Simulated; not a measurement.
Start of a relaxation of (Zr,Sn)O2 alloy cell SnZrO4 (monoclinic (baddeleyite) start), prepared with a machine-learned potential:

```yaml
crystal:
  lattice:
    - [10.46495, 0.00000, -1.25446]
    - [0.00000, 5.04827, 0.00000]
    - [0.26234, 0.00000, 5.62271]
  atoms:
    - { symbol: Zr, position: [0.13380, 0.47700, 0.71438] }
    - { symbol: Sn, position: [0.62763, 0.48683, 0.66262] }
    - { symbol: Zr, position: [0.36620, 0.52301, 0.28562] }
    - { symbol: Sn, position: [0.87237, 0.51317, 0.33738] }
    - { symbol: Zr, position: [0.36620, 0.97699, 0.78562] }
    - { symbol: Sn, position: [0.87237, 0.98683, 0.83738] }
    - { symbol: Zr, position: [0.13380, 0.02300, 0.21438] }
    - { symbol: Sn, position: [0.62763, 0.01317, 0.16262] }
    - { symbol: O, position: [0.03682, 0.20252, 0.89653] }
    - { symbol: O, position: [0.53420, 0.21458, 0.86670] }
    - { symbol: O, position: [0.46318, 0.79748, 0.10347] }
    - { symbol: O, position: [0.96580, 0.78542, 0.13330] }
    - { symbol: O, position: [0.46318, 0.70252, 0.60347] }
    - { symbol: O, position: [0.96580, 0.71458, 0.63330] }
    - { symbol: O, position: [0.03682, 0.29748, 0.39653] }
    - { symbol: O, position: [0.53420, 0.28542, 0.36670] }
    - { symbol: O, position: [0.22265, 0.75303, 0.94880] }
    - { symbol: O, position: [0.71193, 0.76563, 0.90174] }
    - { symbol: O, position: [0.27735, 0.24697, 0.05120] }
    - { symbol: O, position: [0.78807, 0.23437, 0.09826] }
    - { symbol: O, position: [0.27735, 0.25303, 0.55120] }
    - { symbol: O, position: [0.78807, 0.26563, 0.59826] }
    - { symbol: O, position: [0.22265, 0.74697, 0.44880] }
    - { symbol: O, position: [0.71193, 0.73437, 0.40174] }
```

Method: PBE (plane waves to 420 eV, PAW). Spin–orbit coupling is left out. Its k-point mesh 2×4×4, Fermi–Dirac width 0.01 eV.

Held fixed: nothing of the cell; free forces relaxed under 0.03 eV/Å.

What does it relax into, and how much energy is released?

The energy falls by 0.328 eV, and the end has space group P2_1/c, which the start had and the run cannot lower.

```yaml
crystal:
  lattice:
    - [10.52628, 0.00000, -0.84754]
    - [0.00000, 4.92182, 0.00000]
    - [0.49858, 0.00000, 5.75678]
  atoms:
    - { symbol: Zr, position: [0.12493, 0.50184, 0.68729] }
    - { symbol: Sn, position: [0.62556, 0.49683, 0.66979] }
    - { symbol: Zr, position: [0.37507, 0.49816, 0.31271] }
    - { symbol: Sn, position: [0.87444, 0.50317, 0.33021] }
    - { symbol: Zr, position: [0.37507, 0.00184, 0.81271] }
    - { symbol: Sn, position: [0.87444, 0.99683, 0.83021] }
    - { symbol: Zr, position: [0.12493, 0.99816, 0.18729] }
    - { symbol: Sn, position: [0.62556, 0.00317, 0.16979] }
    - { symbol: O, position: [0.03918, 0.21356, 0.88712] }
    - { symbol: O, position: [0.53706, 0.23798, 0.90171] }
    - { symbol: O, position: [0.46082, 0.78644, 0.11288] }
    - { symbol: O, position: [0.96294, 0.76202, 0.09829] }
    - { symbol: O, position: [0.46082, 0.71356, 0.61288] }
    - { symbol: O, position: [0.96294, 0.73798, 0.59829] }
    - { symbol: O, position: [0.03918, 0.28644, 0.38712] }
    - { symbol: O, position: [0.53706, 0.26202, 0.40171] }
    - { symbol: O, position: [0.21584, 0.77008, 0.89823] }
    - { symbol: O, position: [0.70937, 0.77598, 0.89106] }
    - { symbol: O, position: [0.28416, 0.22992, 0.10177] }
    - { symbol: O, position: [0.79063, 0.22402, 0.10894] }
    - { symbol: O, position: [0.28416, 0.27008, 0.60177] }
    - { symbol: O, position: [0.79063, 0.27598, 0.60894] }
    - { symbol: O, position: [0.21584, 0.72992, 0.39823] }
    - { symbol: O, position: [0.70937, 0.72402, 0.39106] }
```
